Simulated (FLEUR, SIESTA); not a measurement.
A SIESTA input for a self-consistent single point of FeAs2 (P1, 6 atoms in the cell) (DFT, LDA PW92, numerical atomic orbitals DZP, PseudoDojo LDA standard norm-conserving potentials (rewritten from UPF to PSML)):

```
# files in the folder: Fe.psml As.psml (PseudoDojo LDA standard)
SystemName  FeAs2
SystemLabel siesta

NumberOfAtoms                6
NumberOfSpecies              2
%block ChemicalSpeciesLabel
  1 26 Fe
  2 33 As
%endblock ChemicalSpeciesLabel
LatticeConstant              1.0 Ang
%block LatticeVectors
     5.246100000    0.000000000    0.000000000
     0.000000000    5.960220000    0.000000000
     0.000000000    0.000000000    2.873880000
%endblock LatticeVectors
AtomicCoordinatesFormat      Ang
%block AtomicCoordinatesAndAtomicSpecies
     0.025123573   -0.028579255    0.008204927  1
     2.539138631    2.978560343    1.429016713  1
     0.977122848    2.162492981   -0.047258083  2
     4.337685324    3.813801733    0.011797277  2
     3.538043285    0.871974226    1.417759725  2
     1.698136340    5.102294013    1.491302314  2
%endblock AtomicCoordinatesAndAtomicSpecies

XC.functional                LDA
XC.authors                   PW92
PAO.BasisSize                DZP
PAO.EnergyShift              0.005 Ry
MeshCutoff                   350 Ry
%block kgrid.MonkhorstPack
    3   0   0  0.0
    0   3   0  0.0
    0   0   5  0.0
%endblock kgrid.MonkhorstPack
OccupationFunction           FD
ElectronicTemperature        0.01 eV

MaxSCFIterations             150
SCF.Mixer.Method             Broyden
SCF.Mixer.Weight             0.2
SCF.Mixer.History            6
SCF.DM.Tolerance             1.0E-04
Diag.ParallelOverK           true
WriteForces                  true
Charge.Mulliken              end
```

Write the same calculation as an input for FLEUR.

This is the input that was run; spellings and numerical settings could be chosen otherwise.

Input of the input generator:

```
FeAs2 FLAPW
&input film=f /
5.2461000000 0.0000000000 0.0000000000
0.0000000000 5.9602200000 0.0000000000
0.0000000000 0.0000000000 2.8738800000
1.8897261246
1.0 1.0 1.0

6
26 0.0047890000 -0.0047950000 0.0028550000
26 0.4840050000 0.4997400000 0.4972430000
33 0.1862570000 0.3628210000 -0.0164440000
33 0.8268400000 0.6398760000 0.0041050000
33 0.6744140000 0.1462990000 0.4933260000
33 0.3236950000 0.8560580000 0.5189160000

&comp jspins=1 /
&exco xctyp='pz' /
&kpt div1=3 div2=3 div3=5 /
&end /
```

```xml
<?xml version="1.0" encoding="UTF-8" standalone="no"?>
<fleurInput fleurInputVersion="0.39">
   <comment>
      FeAs2 FLAPW                                                                                         
   </comment>
   <calculationSetup>
      <cutoffs Kmax="4.1" Gmax="16.4" GmaxXC="16.4" numbands="0"/>
      <scfLoop itmax="100" minDistance="0.00001" maxIterBroyd="15" imix="Anderson" alpha="0.05" precondParam="0.0" spinf="2.0"/>
      <coreElectrons ctail="T" frcor="F" kcrel="0" coretail_lmax="0"/>
      <xcFunctional name="pz" relativisticCorrections="F"/>
      <magnetism jspins="1"/>
      <soc l_soc="F" theta="0.0" phi="0.0" spav="F"/>
      <expertModes spex="0" secvar="F"/>
      <geometryOptimization l_f="T" forcealpha="1.0" forcemix="BFGS" epsdisp="0.00001" epsforce="0.00001"/>
      <ldaU l_linMix="F" mixParam="0.05" spinf="1.0"/>
   </calculationSetup>
   <cell>
      <bzIntegration valenceElectrons="92.0" mode="hist" fermiSmearingEnergy="0.00036749">
         <kPointListSelection listName="default-1"/>
         <!-- k-points included here -->
         <xi:include xmlns:xi="http://www.w3.org/2001/XInclude" href="kpts.xml"> </xi:include>
      </bzIntegration>
      <!-- symmetry operations included here -->
      <xi:include xmlns:xi="http://www.w3.org/2001/XInclude" href="sym.xml"> </xi:include>
      <bulkLattice scale="1.0">
         <bravaisMatrix>
            <row-1>    9.9136922222640607     0.0000000000000000     0.0000000000000000</row-1>
            <row-2>    0.0000000000000000    11.2631834423634114     0.0000000000000000</row-2>
            <row-3>    0.0000000000000000     0.0000000000000000     5.4308461149654477</row-3>
         </bravaisMatrix>
      </bulkLattice>
   </cell>
   <atomSpecies>
      <species name="Iron (Fe)" element="Fe" atomicNumber="26">
         <mtSphere radius="1.98" gridPoints="685" logIncrement="0.018"/>
         <atomicCutoffs lmax="8" lnonsphr="6"/>
         <electronConfig flipSpins="F">
            <coreConfig>(1s1/2) (2s1/2) (2p1/2) (2p3/2)</coreConfig>
            <valenceConfig>(3s1/2) (3p1/2) (3p3/2) (4s1/2) (3d3/2) (3d5/2)</valenceConfig>
            <stateOccupation state="(3d3/2)" spinUp="1.2" spinDown="1.2"/>
            <stateOccupation state="(3d5/2)" spinUp="1.8" spinDown="1.8"/>
         </electronConfig>
         <energyParameters s="4" p="4" d="3" f="4"/>
         <lo type="SCLO" l="0" n="3" eDeriv="0"/>
         <lo type="SCLO" l="1" n="3" eDeriv="0"/>
      </species>
      <species name="Arsenic (As)" element="As" atomicNumber="33">
         <mtSphere radius="1.98" gridPoints="685" logIncrement="0.018"/>
         <atomicCutoffs lmax="8" lnonsphr="6"/>
         <electronConfig flipSpins="F">
            <coreConfig>(1s1/2) (2s1/2) (2p1/2) (2p3/2) (3s1/2) (3p1/2) (3p3/2)</coreConfig>
            <valenceConfig>(4s1/2) (3d3/2) (3d5/2) (4p1/2) (4p3/2)</valenceConfig>
            <stateOccupation state="(4p1/2)" spinUp="0.5" spinDown="0.5"/>
            <stateOccupation state="(4p3/2)" spinUp="1.0" spinDown="1.0"/>
         </electronConfig>
         <energyParameters s="4" p="4" d="3" f="4"/>
         <lo type="HELO" l="2" n="4" eDeriv="0"/>
      </species>
   </atomSpecies>
   <atomGroups>
      <atomGroup species="Iron (Fe)">
         <relPos label="                   1">.0047890000 -.0047950000 .0028550000</relPos>
         <force calculate="T" relaxXYZ="TTT"/>
      </atomGroup>
      <atomGroup species="Iron (Fe)">
         <relPos label="                   2">.4840050000 .4997400000 .4972430000</relPos>
         <force calculate="T" relaxXYZ="TTT"/>
      </atomGroup>
      <atomGroup species="Arsenic (As)">
         <relPos label="                   3">.1862570000 .3628210000 -.0164440000</relPos>
         <force calculate="T" relaxXYZ="TTT"/>
      </atomGroup>
      <atomGroup species="Arsenic (As)">
         <relPos label="                   4">-.1731600000 -.3601240000 .0041050000</relPos>
         <force calculate="T" relaxXYZ="TTT"/>
      </atomGroup>
      <atomGroup species="Arsenic (As)">
         <relPos label="                   5">-.3255860000 .1462990000 .4933260000</relPos>
         <force calculate="T" relaxXYZ="TTT"/>
      </atomGroup>
      <atomGroup species="Arsenic (As)">
         <relPos label="                   6">.3236950000 -.1439420000 -.4810840000</relPos>
         <force calculate="T" relaxXYZ="TTT"/>
      </atomGroup>
   </atomGroups>
   <output dos="F" band="F" slice="F">
      <checks vchk="F" cdinf="F"/>
      <bandDOS minEnergy="-.5*Htr" maxEnergy="0.5*Htr" sigma="0.015" storeEVData="T"/>
      <vacuumDOS vacdos="F" integ="F" star="F" nstars="0" locx1="0.0" locy1="0.0" locx2="0.0" locy2="0.0" nstm="0" tworkf="0.0"/>
      <unfoldingBand unfoldBand="F" supercellX="1" supercellY="1" supercellZ="1"/>
      <plotting iplot="0" polar="F">
         <plot TwoD="T" vec1="  1.0  0.0  0.0" vec2="  0.0  1.0  0.0" vec3="  0.0  0.0  1.0" zero="  0.0  0.0  0.0" file="plot"/>
      </plotting>
      <chargeDensitySlicing numkpt="0" minEigenval="0.0" maxEigenval="0.0" nnne="0" pallst="F"/>
      <specialOutput eonly="F"/>
      <magneticCircularDichroism mcd="F" energyLo="-10.0" energyUp="0.0"/>
   </output>
  <!-- We include the file relax.xml here to enable relaxations (see documentation) -->
  <xi:include xmlns:xi="http://www.w3.org/2001/XInclude" href="relax.xml"> <xi:fallback/> </xi:include>
</fleurInput>
```

Basis, cutoffs, solver keys and any potentials are the target program's own. This input uses DFT, LDA (Perdew-Zunger), all-electron FLAPW (FLEUR), scalar-relativistic valence. LDA parametrisations can differ slightly between programs.

The starting cell comes from a database of computed structures (which also holds hypothetical and non-ambient phases and stackings), without a prior relaxation at this level. Its atoms were displaced at random from the sites of space group no. 58.
